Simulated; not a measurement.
**MoP (0 0 1) on wurtzite GaN (0 0 1) (film strained to the substrate, faces as cut)**

A periodic stack without vacuum, MoP (0 0 1) on wurtzite GaN (0 0 1) (film strained to the substrate, faces as cut): substrate slab Ga6N6, film Mo3P3, surface cells [[0, -1], [1, 0]] and [[0, -1], [1, 0]], film strained by -0.7 and -0.7 %, faces Ga/N and P/Mo as cut (like faces can put a slab off its formula). The GaN is cut through the planes with three bonds per atom, not through the single vertical bonds as is usual, so its outermost Ga and N each keep only one Ga–N bond.

The start was prepared with a machine-learned potential, and the result is one local minimum, with the in-plane cell held and forces under 0.04 eV/Å; the film can end far from its bulk form.

Method: PBE (plane waves to 420 eV, PAW). Scalar-relativistic, without spin–orbit coupling; the runs are not spin-polarised; PBE gaps are too small against experiment. Its k-point mesh 11×11×1, Fermi–Dirac width 0.05 eV.

* **interface area**: 9.0 Å²
* **period**: 26.60 Å
* **gaps between the outermost planes at the two interfaces**: 1.52 and 1.99 Å
* **Ga–Mo contacts across the interfaces within 1.22 times the sum of covalent radii**: 3, mean 2.72 Å
* **N–P contacts across the interfaces within 1.22 times the sum of covalent radii**: 1, mean 1.52 Å
* **estimate of the barrier**: withheld, since the two interfaces are unlike
* **slope of the mean potential energy in the substrate**: +8.0 MV/cm × e

```
CELL_PARAMETERS angstrom
      3.21824     0.00007     0.04104
      1.60921     2.78729     0.00782
      1.28251    -0.81889    26.62536
ATOMIC_POSITIONS crystal
  Ga 0.76183 0.63941 0.03692
  Ga 0.36422 0.33766 0.13531
  N  0.71436 0.66257 0.11054
  N  0.31380 0.36301 0.20895
  Ga 0.63021 0.70480 0.23407
  Ga 0.23063 0.40469 0.33276
  N  0.58082 0.72957 0.30763
  N  0.18168 0.42921 0.40629
  Ga 0.49820 0.77096 0.43145
  Ga 0.09910 0.47048 0.52980
  N  0.44917 0.79544 0.50500
  N  0.05661 0.49225 0.60030
  Mo 0.64252 0.19906 0.72181
  P  0.01939 0.51075 0.65756
  Mo 0.56073 0.24002 0.84255
  P  0.93549 0.55258 0.78158
  Mo 0.48015 0.28050 0.96213
  P  0.85201 0.59449 0.90511
```
